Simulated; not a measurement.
**(GaSb)13/(InAs)3 zinc blende (110) superlattice on GaSb (the substrate's cell is 0.3 % off cubic on its mesh, so the two in-plane strains differ)**

A (110) superlattice of 13 layers of GaSb and 3 of InAs (both in the zinc blende type), in-plane lattice that of GaSb; the cell holds Ga13Sb13In3As3; the substrate's cell, relaxed on its own mesh, departs from cubic by 0.3 %.

Computed with PBE (plane waves to 420 eV, PAW). No spin–orbit coupling; with elements this heavy it can move edges by tenths of an eV. Its k-point mesh 7×5×1, Fermi–Dirac width 0.01 eV.

- period = 35.13 Å
- in-plane lattice vector = 4.400 Å
- strain of bulk InAs held on this lattice, in plane and along the normal = +0.57 and +0.23 %, then -0.22 %
- PBE gap of the superlattice over the mesh and listed points off it = under 0.05 eV, a closing that PBE's small gaps can cause

```yaml
crystal:
  lattice:
    - [4.39963, 0.00000, 0.00000]
    - [0.00000, 6.20110, 0.00000]
    - [0.00000, 0.00000, 35.12657]
  atoms:
    - { symbol: Ga, position: [0.00000, 0.99407, 0.99846] }
    - { symbol: Sb, position: [0.50000, 0.24275, 0.00129] }
    - { symbol: Ga, position: [0.50000, 0.49315, 0.06341] }
    - { symbol: Sb, position: [0.00000, 0.74307, 0.06152] }
    - { symbol: Ga, position: [0.00000, 0.99296, 0.12443] }
    - { symbol: Sb, position: [0.50000, 0.24298, 0.12568] }
    - { symbol: Ga, position: [0.50000, 0.49314, 0.18809] }
    - { symbol: Sb, position: [0.00000, 0.74330, 0.18734] }
    - { symbol: Ga, position: [0.00000, 0.99273, 0.25010] }
    - { symbol: Sb, position: [0.50000, 0.24301, 0.25054] }
    - { symbol: Ga, position: [0.50000, 0.49284, 0.31305] }
    - { symbol: Sb, position: [0.00000, 0.74315, 0.31287] }
    - { symbol: Ga, position: [0.00000, 0.99269, 0.37558] }
    - { symbol: Sb, position: [0.50000, 0.24302, 0.37558] }
    - { symbol: Ga, position: [0.50000, 0.49284, 0.43811] }
    - { symbol: Sb, position: [0.00000, 0.74315, 0.43829] }
    - { symbol: Ga, position: [0.00000, 0.99273, 0.50105] }
    - { symbol: Sb, position: [0.50000, 0.24301, 0.50062] }
    - { symbol: Ga, position: [0.50000, 0.49314, 0.56306] }
    - { symbol: Sb, position: [0.00000, 0.74330, 0.56381] }
    - { symbol: Ga, position: [0.00000, 0.99296, 0.62673] }
    - { symbol: Sb, position: [0.50000, 0.24298, 0.62548] }
    - { symbol: Ga, position: [0.50000, 0.49315, 0.68774] }
    - { symbol: Sb, position: [0.00000, 0.74307, 0.68963] }
    - { symbol: Ga, position: [0.00000, 0.99407, 0.75270] }
    - { symbol: Sb, position: [0.50000, 0.24275, 0.74986] }
    - { symbol: In, position: [0.50000, 0.52933, 0.81350] }
    - { symbol: As, position: [0.00000, 0.77896, 0.81294] }
    - { symbol: In, position: [0.00000, 0.03267, 0.87558] }
    - { symbol: As, position: [0.50000, 0.28069, 0.87558] }
    - { symbol: In, position: [0.50000, 0.52933, 0.93765] }
    - { symbol: As, position: [0.00000, 0.77896, 0.93822] }
```
